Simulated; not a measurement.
Terminations of the (115) surface of silicon, measured from the surface '2 pairs of surface atoms bonded, B on one of 6 surface atoms (three bonds, no cap there), Cl on every dangling bond elsewhere'. Atoms come from or go to: B: alpha boron, C: graphite, Cl: ½ Cl2(g), Ge: germanium, H: ½ H2(g), N: ½ N2(g), Si: silicon. ΔE is the energy of forming the row's surface from that one (negative: more stable at these reservoirs); the vacuum level's shift is aligned on the shared bottom. No zero-point or thermal terms. These are constructed structures in small cells; real faces may alloy, dewet or reconstruct in larger ones, and not all known structures of the face are among them. Slabs of about 16 Å, Fermi-Dirac smearing of 0.025 eV. Bottom of the slabs: built like the top, H on every dangling bond, free. Relaxed from the named starts with such symmetry as they have, on meshes of like density; energies extrapolated to zero smearing; spin only where a row says so; no spin-orbit coupling, no U. Brackets mark spin-polarised runs, whose order is one that fits the cell. Where a second, spin-polarised start was run, the lower counts. A dash marks a value that is undefined for that row (no clear gap, or no work function of a gapped slab) or was not read reliably on its mesh.

Level of theory: PBE (plane waves to 420 eV, PAW).

```json
[
 {"surface": "2 pairs of surface atoms bonded, C on one of 6 surface atoms, no caps", "atoms added per 1x1": "-0.5 B, +0.5 C, -2.5 Cl", "ΔE per 1x1 (eV)": "5.93", "slab gap (eV)": "0.77", "shift of the vacuum level (eV)": "-0.88"},
 {"surface": "2 pairs of surface atoms bonded, B on one of 6 surface atoms (three bonds, no cap there), H on every dangling bond elsewhere", "atoms added per 1x1": "-2.5 Cl, +2.5 H", "ΔE per 1x1 (eV)": "3.82", "slab gap (eV)": "0.86", "shift of the vacuum level (eV)": "-1.08"},
 {"surface": "2 pairs of surface atoms bonded, H on all but both atoms of one pair (paired Si at depth 1.1 Å) [spin start, no net moment]", "atoms added per 1x1": "-0.5 B, -2.5 Cl, +2 H, +0.5 Si", "ΔE per 1x1 (eV)": "4.01", "slab gap (eV)": "0.73", "shift of the vacuum level (eV)": "-0.99"},
 {"surface": "2 pairs of surface atoms bonded, H on 5 of 6 dangling bonds, none on a paired Si at depth 0.0 Å [spin, 1.0 μB a cell]", "atoms added per 1x1": "-0.5 B, -2.5 Cl, +2.5 H, +0.5 Si", "ΔE per 1x1 (eV)": "3.60", "slab gap (eV)": "0.61", "shift of the vacuum level (eV)": "-1.04"},
 {"surface": "2 pairs of surface atoms bonded, Cl on a paired Si at depth 0.0 Å, H on the other 5 dangling bonds", "atoms added per 1x1": "-0.5 B, -2 Cl, +2.5 H, +0.5 Si", "ΔE per 1x1 (eV)": "2.24", "slab gap (eV)": "1.19", "shift of the vacuum level (eV)": "-0.70"},
 {"surface": "2 pairs of surface atoms bonded, C on one of 6 atoms under the surface, H on every dangling bond", "atoms added per 1x1": "-0.5 B, +0.5 C, -2.5 Cl, +3 H", "ΔE per 1x1 (eV)": "3.87", "slab gap (eV)": "1.03", "shift of the vacuum level (eV)": "-1.02"},
 {"surface": "2 pairs of surface atoms bonded, Cl on a one-bond Si at depth 0.8 Å, H on the other 5 dangling bonds", "atoms added per 1x1": "-0.5 B, -2 Cl, +2.5 H, +0.5 Si", "ΔE per 1x1 (eV)": "2.24", "slab gap (eV)": "[?]", "shift of the vacuum level (eV)": "-0.82"},
 {"surface": "2 pairs of surface atoms bonded, Ge on all surface atoms, no caps", "atoms added per 1x1": "-0.5 B, -2.5 Cl, +3 Ge, -2.5 Si", "ΔE per 1x1 (eV)": "4.93", "slab gap (eV)": "0.47", "shift of the vacuum level (eV)": "-1.00"},
 {"surface": "2 pairs of surface atoms bonded, NH2 on every dangling bond (like top atoms buckled by 0.6 Å)", "atoms added per 1x1": "-0.5 B, -2.5 Cl, +6 H, +3 N, +0.5 Si", "ΔE per 1x1 (eV)": "-0.21", "slab gap (eV)": "1.17", "shift of the vacuum level (eV)": "-2.20"},
 {"surface": "2 pairs of surface atoms bonded, Cl on 5 of 6 dangling bonds, none on a one-bond Si at depth 0.8 Å [spin, 1.0 μB a cell]", "atoms added per 1x1": "-0.5 B, +0.5 Si", "ΔE per 1x1 (eV)": "[?]", "slab gap (eV)": "0.67", "shift of the vacuum level (eV)": "-0.03"}
]
```

Problem. Some entries are withheld; supply them.

Solution. 
- 2 pairs of surface atoms bonded, Cl on a one-bond Si at depth 0.8 Å, H on the other 5 dangling bonds, slab gap (eV): 1.18
- 2 pairs of surface atoms bonded, Cl on 5 of 6 dangling bonds, none on a one-bond Si at depth 0.8 Å [spin, 1.0 μB a cell], ΔE per 1x1 (eV): -0.23
